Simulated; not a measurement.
An input (PBEsol (plane waves to 420 eV, PAW, spin-orbit coupling left out)):

Input:
```yaml
crystal:
  lattice:
    - [4.7788857187, -0.0056432423, 0.0244540501]
    - [-0.0060959697, 5.1922421876, 0.0289558561]
    - [0.0162073812, 0.0177657832, 3.1532706773]
  atoms:
    - { symbol: B, position: [0.5, 0.5, 0.5] }
    - { symbol: B, position: [0, 0, 0] }
    - { symbol: Pd, position: [0.7528490686, 0.1554693058, 0.5] }
    - { symbol: Pd, position: [0.2471509314, 0.8445306942, 0.5] }
    - { symbol: Pd, position: [0.2528490686, 0.3445306942, 0] }
    - { symbol: Pd, position: [0.7471509314, 0.6554693058, 0] }
basis: { ecutwfc: 420, ecutrho_ratio: 4, xc_grid: 2, fft_grid_basis: typed }
kpoints: { mp_grid: { grid: [10, 9, 15] } }
hamiltonian:
  xc: pbesol
  dispersion: none
  pseudopotentials: { kind: paw }
scf: { occupations: { method: fermi_dirac, width: 0.05 }, convergence: { dr2_threshold: 0.0000000006 } }
relax: { f_tol: 0.005, max_steps: 50 }
output: { forces: true, stress: true }
checkpoint: { write: state.ck, write_every: 1000 }
```

### Question
Which symmetry and how many k-points will the program report, and about how many plane waves at Γ?

### Answer
Space group P-1 (ITA 2) with 2 operations, k-points 676 of 1350, and 1515 plane waves at Γ.

### Question
And the final pressure?

### Answer
-8.61 GPa (compression positive).

The cells carry an imposed strain or load. Whether these cells are dynamically stable was not tested. All final runs are without spin polarisation. The cell was made from Pd$_{2}$B (space group Pnnm, No. 58) by this change: strain tensor (xx, yy, zz, yz, xz, xy) = (+1.62, +2.21, +1.17, +0.57, +0.52, −0.12) %.
